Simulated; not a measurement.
Strongest site found for Pt on several surfaces, against an atom of fcc Pt.

Host crystals: rock-salt MgO, with a band gap; monolayer 1H MoS2, with a band gap; rock-salt TiC, a metal or without a clear band gap; anatase TiO2, with a band gap (PBE, PBE, scalar-relativistic without spin-orbit coupling).

Method: PBE (plane waves to 420 eV, PAW).

Counted are starts at which the adsorbate stayed whole and on top. Thin slabs; no dispersion, zero-point or thermal terms; negative values mean that Pt is more stable on the surface than in fcc Pt, and a positive value doesn't rule out binding of a free Pt atom.

```tsv
surface, area an adsorbate	bonded to	E_ads (eV)	shortest bond to the host (Å)
fcc Au (111), 30 Å²	3 Au	…	…
hcp Ru (0001), 26 Å²	3 Ru	0.37	2.54
rock-salt MgO (100) (Mg + O on top), 36 Å²	4 Mg + O	3.13	1.97
rock-salt TiC (100) (C + Ti on top), 38 Å²	C + 4 Ti	1.06	1.92
monolayer 1H MoS2 basal plane, 79 Å²	Mo + 3 S	2.70	2.30
fcc Ag (111), 30 Å²	3 Ag	1.92	2.63
anatase TiO2 (101) (O on top), 40 Å²	2 O + 4 Ti	2.70	2.02
fcc Al (111), 28 Å²	3 Al	…	2.38
```

Fill in the missing entries.


- fcc Au (111), 30 Å², E_ads (eV): 1.85
- fcc Au (111), 30 Å², shortest bond to the host (Å): 2.62
- fcc Al (111), 28 Å², E_ads (eV): -0.57
